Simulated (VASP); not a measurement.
**LiH: energy against strain**

LiH (rock salt, Fm-3m, 7.990 Å³/atom and stress up to 0.01 GPa in the relaxed cell, cube axes along x, y and z) under a strain ε along a cube axis (axis z), the other axes held. PBE in VASP (plane waves, PAW), 600 eV, 14×14×14 Γ-centred mesh, Gaussian smearing 0.05 eV; ions are relaxed, or left where forces stay under 0.02 eV/Å, within the symmetry of each cell. Against the start cell, which lies near the measured one, the relaxed cell differs by -5.9 % in volume; the values below rest on it. The energy is lowest at a small positive strain, not at zero, though the computed stress nearly vanishes there: the computed stress leaves out that at a fixed cutoff the plane-wave basis changes with the cell (Pulay stress), so the cell relaxed by it is slightly too small, and the linear term of the fit mostly shows this.

Here s stands for strain and y for E less E0.

| strain (%) | E less E0 (meV/atom) |
|---|---|
| -3.00 | ? |
| -1.50 | 0.66 |
| -1.00 | 0.33 |
| -0.50 | 0.11 |
| 0.00 | 0.00 |
| 0.50 | -0.01 |
| 1.00 | 0.09 |
| 1.50 | 0.28 |

The 7 complete rows are fitted with a parabola, y against s. Least squares gives y = -0.001 - 0.1243·s + 0.2095·s². Residuals (row less fit): 0.003, -0.003, -0.004, 0.001, 0.001, 0.006, -0.004; standard error 0.004 (degrees of freedom: 4). Twice the quadratic coefficient over the volume, 2 × 0.2095 meV × 10⁴ × 0.1602 / 7.990 Å³, is the elastic constant C11 = 84.0 ± 0.8 GPa (± standard error of the fit, which holds the terms cut off).

**Question.** Predict the withheld y at s = -3.00 from the fit, and compare with the calculation.

**Answer.** y = -0.001 - 0.1243 × (-3.0) + 0.2095 × (-3.0)² = 2.257 meV/atom. The calculation gives 2.42 meV/atom, 0.163 meV/atom above the prediction (6.7 % of the range of y in the table). The row lies outside the fitted rows, so this is an extrapolation. The scatter of the fitted rows lies at the last printed digit.

A polynomial of degree 3 through the 12 other runs of the series gives 2.41 there, so most of the miss is curvature that the fit leaves out. Rows are the converged runs of the series near zero and its far end, less any whose ions stayed unrelaxed beside relaxed ones; series whose fitted rows scatter by over a few per cent of the range, as at a crossing or softening among them, aren't shown in this form. Most that stay on the fit to the last digits aren't either.
